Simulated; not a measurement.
Antifluorite K₂O, treated with RPBE (PAW).

Numerical settings: plane-wave cutoff 520 eV, 10×10×10 k mesh, Fermi–Dirac smearing 0.01 eV, scalar-relativistic PAW data made under PBE.

Cell (relaxed at this level):

```cif
data_K2O
_chemical_formula_sum 'K2 O1'
_space_group_name_H-M_alt 'P 1'
_space_group_IT_number 1
_cell_length_a 4.69850
_cell_length_b 4.69850
_cell_length_c 4.69850
_cell_angle_alpha 60.000
_cell_angle_beta 60.000
_cell_angle_gamma 60.000
loop_
_space_group_symop_operation_xyz
  'x, y, z'
loop_
_atom_site_label
_atom_site_type_symbol
_atom_site_fract_x
_atom_site_fract_y
_atom_site_fract_z
_atom_site_occupancy
K1 K 0.25000 0.25000 0.25000 1
K2 K 0.75000 0.75000 0.75000 1
O1 O 0.00000 0.00000 0.00000 1
```

### Question
Predict the bulk modulus B0, band gap, smallest direct gap on the k points sampled and pressure derivative B′ of the bulk modulus.

### Answer

- bulk modulus B0 = 22.2 GPa
- band gap = 1.66 eV (indirect)
- smallest direct gap on the k points sampled = 2.01 eV
- pressure derivative B′ of the bulk modulus = 4.4

Computing time: around 30 core-seconds (rough).
